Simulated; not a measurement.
# PBE against r2SCAN: SnTe, isotropic strain +1.49 %

Take SnTe in the rock salt structure (space group Fm-3m, No. 225; a = 6.409 Å) as the base.

(Cell as relaxed with PBE.)

Levels (PAW, earlier PAW set): PBE (420 eV, spin-orbit coupling left out); r2SCAN (500 eV, scalar-relativistic without spin-orbit coupling).

Each level relaxes its own structure.

```json
[
 {"base": "volume per atom", "PBE": "32.91 Å³", "r2SCAN": "32.33 Å³"},
 {"base": "lattice parameter a", "PBE": "12.112 bohr", "r2SCAN": "12.040 bohr"},
 {"base": "band gap", "PBE": "0.05 eV", "r2SCAN": "0.13 eV"}
]
```

It is then changed as follows: an isotropic linear strain of +1.49 %, atoms relaxed at fixed cell.

```json
[
 {"quantity": "energy relative to the base (free energy F)", "PBE": "+7.8 meV/atom", "r2SCAN": "…"},
 {"quantity": "band gap", "PBE": "0.17 eV", "r2SCAN": "…"},
 {"quantity": "shift of the gap caused by the change", "PBE": "+0.12 eV", "r2SCAN": "…"}
]
```

Problem. Given the PBE results, estimate those of r2SCAN.

Solution. 
- energy relative to the base (free energy F), r2SCAN: +8.4 meV/atom
- band gap, r2SCAN: 0.26 eV
- shift of the gap caused by the change, r2SCAN: +0.13 eV

PBE's energy relative to the base lies 0.6 meV/atom below r2SCAN's; PBE's band gap lies 0.09 eV below r2SCAN's. Neither level is exact; r2SCAN is the comparison here, not a measurement.

Spin-orbit coupling, left out here, matters for these gaps: real SnTe has an inverted band order at L, where expansion at first narrows the gap, so the widening found here should not be taken as the material's behaviour. Stability against distortions was not tested. A zero or small gap of SnTe can be the functional's error rather than a property of the material.
